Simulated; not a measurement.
Sensitivity of a calculation on SiO2 (P4_2/mnm, 6 atoms in the cell) to its settings

```yaml
crystal:
  lattice:
    - [4.22767, 0.00000, 0.00000]
    - [0.00000, 4.22767, 0.00000]
    - [0.00000, 0.00000, 2.68999]
  atoms:
    - { symbol: Si, position: [0.50000, 0.50000, 0.50000] }
    - { symbol: Si, position: [0.00000, 0.00000, 0.00000] }
    - { symbol: O, position: [0.69316, 0.69316, 0.00000] }
    - { symbol: O, position: [0.30684, 0.30684, 0.00000] }
    - { symbol: O, position: [0.80684, 0.19316, 0.50000] }
    - { symbol: O, position: [0.19316, 0.80684, 0.50000] }
```

Base run A: HSE06 run with an electronic-structure code, self-consistent single point.

Its settings: basis.ecutwfc = 30.9 Ry; kpoints.mp_grid.grid = 5 5 8; hamiltonian.xc = hse06; hamiltonian.pseudopotentials = {kind: paw}, with the files named one by one; scf.occupations.method = gaussian; scf.occupations.width = 0.0037 Ry.

The starting cell comes from a database of computed structures (which also holds hypothetical and non-ambient phases and stackings), without a prior relaxation at this level. Its lattice was rescaled by a random factor within 2.5 % of one. In the base run, with a pressure of about -10 GPa the cell is away from its equilibrium volume at this level. The program's pressure includes its estimate of the finite-basis (Pulay) stress.

ΔF is the free energy per atom less that of run A. A dash stands where there is no value to compare (another energy zero or no entropy term, no result, no spin, no clean gap, or a mesh too coarse for one). Total energies depend on the potentials, the functional and any Hubbard or dispersion term, so they are compared only between runs that share all of them.

Run A gave: pressure (GPa) -10.27; largest force (eV/Å) 0.136; gap on the mesh (eV) 7.173.

Runs:
- B: hamiltonian.xc: hse06 → pbesol; hamiltonian.pseudopotentials: {kind: paw}, with the files named one by one → {kind: paw} (the program's default PAW files) [PBEsol]
- C: hamiltonian.xc: hse06 → pbe0 [PBE0]
- D: scf.convergence.dr2_threshold: default (1e-07 eV) → 1e-08 eV
- E: scf.mixing.algorithm: default (the program chose MSR1) → broyden; scf.mixing.beta: default → 0.3
- F: scf.exx.singularity: default → gygi_baldereschi

Q: What does run B change against A?

A: The pressure goes from -10.27 to -5.52 GPa, the largest force goes from 0.136 to 0.014 eV/Å and the gap on the mesh goes from 7.173 to 5.050 eV.

Q: What does run C change against A?

A: The pressure moves little (-10.27 to -10.32 GPa), the largest force hardly changes (0.136 to 0.137 eV/Å) and the gap on the mesh goes from 7.173 to 7.940 eV.

| run | ΔF (meV/atom) | pressure (GPa) | largest force (eV/Å) | gap on the mesh (eV) |
|---|---|---|---|---|
| A | 0.00 | -10.27 | 0.136 | 7.173 |
| B | – | -5.52 | 0.014 | 5.050 |
| C | – | -10.32 | 0.137 | 7.940 |
| D | 0.00 | -10.27 | 0.136 | 7.173 |
| E | 0.00 | -10.27 | 0.136 | 7.173 |
| F | – | -10.27 | 0.136 | 7.173 |

Keys are those of the program.
